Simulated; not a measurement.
The parent structure is InAgTe₂ in the chalcopyrite structure (space group I-42d, No. 122; a = 6.354 Å, c = 12.637 Å). Axes: x, y, z lie along a, b, c of the conventional cell.

Level of theory: DFT with LDA, PAW potentials and a 420 eV plane-wave cutoff, no spin-orbit coupling.

Strains are applied to the cell with the other cell strains held at zero, and any free atomic positions relax.

One change was made to it. Results:

The valley order (the lowest conduction-band minima on the path, energy above the VBM, named in the base's zone) goes from Γ 0.04 eV; X (0, 0, 1/2) 0.80 eV; M (1/2, 1/2, 1/2) 1.43 eV to Γ 0.03 eV; X (1/2, 1/2, 0) 0.80 eV; M (1/2, 1/2, 1/2) 1.41 eV; the energy rises by 3.1 meV/atom; the pressure (mean of the normal stresses, compression positive) goes from zero to -1.1 GPa.

Task: What was done to the base?
A. uniaxial strain ε_xx = +2.25 %
B. uniaxial strain ε_xx = +1.50 %
C. uniaxial strain ε_xx = +0.75 %

Result: A, uniaxial strain ε_xx = +2.25 %. For comparison, the valley order in the other runs: uniaxial strain ε_xx = +1.50 % gives Γ 0.01 eV; X (1/2, 1/2, 0) 0.79 eV; M (1/2, 1/2, 1/2) 1.40 eV; uniaxial strain ε_xx = +0.75 % gives Γ 0.01 eV; X (1/2, 1/2, 0) 0.79 eV; M (1/2, 1/2, 1/2) 1.41 eV.

With Te present, leaving out spin-orbit coupling can change the band edges. Whether these cells are dynamically stable was not tested. The final runs are not spin-polarised. The gaps at Γ are all below the smearing width of 0.05 eV, so their small changes say little, and LDA underestimates gaps. X (0, 0, 1/2) and X (1/2, 1/2, 0) are equivalent by symmetry, so the change of label is no change of valley.
